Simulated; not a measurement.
zinc blende AlAs, (001) cell, strained to GaAs (held in plane at the lattice of GaAs): strain +0.33 and +0.33 % in plane, -0.33 % along the normal after relaxing.

```
CELL_PARAMETERS angstrom
      4.06417     0.00000     0.00000
      0.00000     4.06417     0.00000
      0.00000     0.00000     5.70963
ATOMIC_POSITIONS crystal
  Al 0.00000 0.00000 0.00000
  As 0.50000 0.00000 0.25000
  Al 0.50000 0.50000 0.50000
  As 0.00000 0.50000 0.75000
```

Values marked by level come from PBE (plane waves to 420 eV, PAW); HSE06 (plane waves to 420 eV, PAW). Geometries and values that name no level are of the first. Scalar-relativistic, without spin–orbit coupling; PBE gaps are too small against experiment. Its k-point mesh 8×8×6, Fermi–Dirac width 0.01 eV. HSE06 ran on meshes of its own (5×5×4); its edges and gaps are taken over the mesh and over extra points off it, mostly where PBE has its edges.

All levels ran on one geometry.

```
level   mesh  gap (eV)  valence edge over the mean potential (eV)  conduction edge (eV)
-----  -----  --------  -----------------------------------------  --------------------
PBE    8×8×6      1.47                                       1.05                  2.52
HSE06  5×5×4      2.10                                       0.61                  2.71
```
